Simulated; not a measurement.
## Step by step: reaction energy

This concerns the reaction energy. Reaction: HC6 (P31m) + 10 C (graphite) → HC16 (Cm). A negative value means that the right-hand side lies lower.

HC16 (Cm), 17 atoms in the cell; this is a structure built by hand that this text hasn't matched to a measured one. Conventional cell: a = 8.5662 Å, b = 4.9450 Å, c = 7.0471 Å, α = 90.00°, β = 101.59°, γ = 90.00°.

HC6 (P31m), 7 atoms in the cell; this is a structure built by hand that this text hasn't matched to a measured one. Conventional cell: a = 4.2988 Å, b = 4.2988 Å, c = 3.5371 Å, α = 90.00°, β = 90.00°, γ = 120.00°.

The program with PAW potentials; structures come from PBE+D3(BJ) relaxations, nuclei static, no net charge. All runs are without spin polarisation. Both hydrides have an odd number of electrons in the cell and could carry a magnetic moment, which would lower their energies and shift the small reaction energy. The program runs with its default PAW set. Other levels take these structures. The lattices are those relaxed with PBE+D3(BJ), so at other levels the solids can be strained, which adds to the spread. Larger cells are relaxed on a coarser mesh till forces fall under 0.03 eV/Å, which some starts already meet. A dispersion term (D3(BJ), or D4 for r2SCAN) was computed beside these levels and is taken off wherever the name lacks it.

Total energies of the cells in eV, at zero smearing width. They compare only within one column; the weights balance every element.

```tsv
cell	atoms	weight	PBE	LDA
HC16 (Cm)	17	+1	-4029.15796	-3901.78256
HC6 (P31m)	7	−1	-1519.77607	-1471.93027
C (graphite)	4	−5/2	-1003.71563	-971.91387
```

PBE: (-4029.15796) − (-1519.77607) − 5/2 × (-1003.71563) = -0.093 eV.

LDA: (-3901.78256) − (-1471.93027) − 5/2 × (-971.91387) = -0.068 eV.

What follows from the PBE value: Per mole of the reaction as written, -0.093 eV × 96.485 = -9.0 kJ.
